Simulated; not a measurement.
## By hand: formation energy of BP (P4₂/mnm) from the elements

This concerns the formation energy of BP (P4₂/mnm) from the elements. Reaction: B (R-3m) + P (black phosphorus) → BP (P4₂/mnm). The sign is products less reactants. The value is per atom of the solid.

BP (P4₂/mnm), 8 atoms in the cell; this is a structure built by hand that this text hasn't matched to a measured one. Conventional cell: a = b = 5.515 Å, c = 3.181 Å, α = β = γ = 90.00°.

Method: PAW, neutral cells at 0 K with nuclei at rest, on structures from PBE+D3(BJ). The program runs with its default PAW set. Other levels take these structures. The lattices are those relaxed with PBE+D3(BJ), so at other levels the solids can be strained. A dispersion term (D3(BJ), or D4 for r2SCAN) was computed beside these levels and is taken off wherever the name lacks it.

Total energies of the cells in eV, at zero smearing width. They compare only within one column; the weights balance every element.

```tsv
cell	atoms	weight	r2SCAN
BP (P4₂/mnm)	8	+3	-3665.52680
B (R-3m)	12	−1	-1878.62213
P (black phosphorus)	4	−3	-3036.47913
```

r2SCAN: 3 × (-3665.52680) − (-1878.62213) − 3 × (-3036.47913) = -8.521 eV; dividing by 24 atoms gives -0.36 eV/atom.

What follows from the r2SCAN value: A formula unit of BP has 2 atoms, so it forms with -0.3550 × 2 = -0.710 eV, or -68.5 kJ/mol at 96.485 kJ/mol per eV.
